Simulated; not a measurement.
**Cs2AgBiBr6: strain along the normal**

Cs2AgBiBr6 (Fm-3m, 33.242 Å³/atom and stress up to 0.01 GPa in the relaxed cell) under an equal strain ε in the (111) plane with the normal axis free, as in a coherent film. LDA in a plane-wave DFT program (PAW, default set), 420 eV, 5×5×5 Γ-centred mesh, Fermi-Dirac smearing 0.05 eV; ions are relaxed, or left where forces stay under 0.02 eV/Å, within the symmetry of each cell. Against the start cell, which lies near the measured one, the relaxed cell differs by -6.2 % in volume; the values below rest on it.

Here s stands for strain and y for normal strain.

| strain (%) | normal strain (%) |
|---|---|
| -2.50 | ? |
| -1.25 | 1.62 |
| -0.63 | 0.80 |
| 0.00 | 0.00 |
| 0.63 | -0.83 |
| 1.25 | -1.62 |

The 5 complete rows are fitted with a straight line, y against s. Means: s 0, y -0.006. About the means, the sum of products is -5.0769 and the sum of squares of s is 3.9188; the slope is their ratio. Least squares gives y = -0.006 - 1.2955·s. Residuals (row less fit): 0.007, -0.010, 0.006, -0.008, 0.005; standard error 0.010 (degrees of freedom: 3). The slope, -1.296 ± 0.005, is the elastic response of the normal axis.

Task: Estimate the missing y (s = -2.50); what did the run itself give?

Result: y = -0.006 - 1.2955 × (-2.50) = 3.233%. The calculation gives 3.30%, 0.067% above the prediction (1.4 % of the range of y in the table, this row included). The row lies outside the fitted rows, so this is an extrapolation. From the scatter of the fitted rows alone, a prediction at this place has a standard error of 0.016%, so the miss is 4.2 times that.

A polynomial of degree 2 through the 8 other runs of the series gives 3.33 there, slightly above the run's 3.30 and closer to it than the straight line, so smooth curvature accounts for much of the miss. The primitive cell can neither tilt nor turn polar against its symmetry, as such crystals can under strain. The start is a measured cell from the literature; how it stands against other phases or cation orders wasn't checked. Spin-orbit coupling is left out, which can shift these values for the heavy elements here. Rows are the converged runs of the series near zero and its far end; series whose fitted rows scatter by over a few per cent of the range, as at a crossing or softening among them, aren't shown in this form, nor equations of state whose B0' disagrees with the runs' pressures. Most that stay on the fit to the last digits aren't either.
